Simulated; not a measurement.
Model: Si(100) 2x1 dimer surface, one row of 4 dimers, 5 layers, bottom layer H-capped and fixed, every top atom capped by H; cell 7.7 x 15.3 Å; two neighbouring H replaced by OH; about 5 Å thick over the host's atoms, 24 atoms held; the lower dihydride is canted and the layers over it are shifted sideways by a few tenths of an Å, alike in all states. Calculation: PBE-D3(BJ) (plane waves to 420 eV, PAW). Sampling: 2x1x1 k points. The slab states were run without spin polarisation. Results hold for this slab, coverage and mesh. Electronic energies at 0 K: ends relaxed, saddle points by climbing-image NEB or a search from the band's top, no zero-point energy. The saddle order is not shown. The ends were relaxed from one prepared geometry each.

Consider this step: the surface fragment of SiH2Cl2 exchanges a second ligand with a neighbouring O-H group, starting from the surface left by an earlier step (SiH2Cl2 exchanges a ligand with a surface O-H group and HCl forms), after HCl has left. The cell repeats every 7.7 Å along x, and Cl(a2) as listed starts out bound to the periodic image of Si(a0). HCl thus forms from the Cl of one cell's fragment and the O-H group of the next cell, in all cells at once; the path and its barrier belong to this dense row, not to a lone fragment.

Start:

```
atom     x (Å)  y (Å)   z (Å)
------  ------  -----  ------
Si(32)   1.681  8.307   7.629
O(62)    4.681  8.398   9.139
O(64)    1.293  8.304   9.254
H(65)    0.495  7.814   9.529
Si(a0)   4.765  7.447  10.459
Cl(a2)  -1.112  6.364  10.379
H(a3)    3.680  6.433  10.509
H(a4)    4.851  8.296  11.671
```

End:

```
atom     x (Å)  y (Å)   z (Å)
------  ------  -----  ------
Si(32)   1.679  8.308   7.493
O(62)    4.174  8.402   9.214
O(64)    1.483  8.281   9.194
H(65)    0.125  7.280   9.672
Si(a0)   2.837  8.394  10.190
Cl(a2)  -0.890  6.459   9.881
H(a3)    2.850  7.207  11.086
H(a4)    2.763  9.674  10.949
```

Question: Give the geometry at the top of the path.

Answer: 
```
atom    x (Å)  y (Å)  z (Å)
------  -----  -----  -----
Si(32)   1.72   8.24   7.54
O(62)    4.23   8.72   9.07
O(64)    1.74   8.00   9.31
H(65)    0.88   7.65   9.70
Si(a0)   3.56   7.62  10.05
Cl(a2)  -1.30   6.96  10.07
H(a3)    3.51   6.18   9.72
H(a4)    3.40   8.04  11.46
```
It lies 1.28 eV over the start.
